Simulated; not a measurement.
## A computed series for LaAlO3: pressure series

Consider LaAlO₃ (space group R-3c, No. 167).

```
LaAlO3
1.0
    2.67671     1.54540     4.34943
   -2.67671     1.54540     4.34943
    0.00000    -3.09080     4.34943
La Al O
2 2 6
Cartesian
  0.00000   0.00000   3.26207
  0.00000   0.00000   9.78621
  0.00000   0.00000   0.00000
  0.00000   0.00000   6.52414
  0.19291   1.54540   7.61150
 -1.43481  -0.60564   7.61150
  1.24190  -0.93976   7.61150
 -0.19291  -1.54540   5.43679
  1.43481   0.60564   5.43679
 -1.24190   0.93976   5.43679
```

Cell and atoms are relaxed at each pressure.

Method: Kohn–Sham DFT with the PBEsol functional, run with PAW and 420 eV plane waves, no spin-orbit coupling.

| P (GPa) | V (Å³/atom) |
|---|---|
| -2.00 | 10.909 |
| -1.00 | 10.851 |
| 1.80 | 10.698 |
| 4.19 | 10.575 |
| 8.99 | 10.349 |
| 18.00 | 9.983 |
| 29.99 | 9.581 |

Question: Fit a third-order Birch–Murnaghan equation of state.

Answer: Least squares on P(V) = (3B₀/2)[(V₀/V)^(7/3) − (V₀/V)^(5/3)]·[1 + (3/4)(B₀′ − 4)((V₀/V)^(2/3) − 1)] gives V₀ = 10.79 Å³/atom, B₀ = 195 GPa and B₀′ = 4.3.

Load acts through the strain it causes; cell and atoms are relaxed under it. Stability against distortions was not tested. No other phases were tried under pressure.
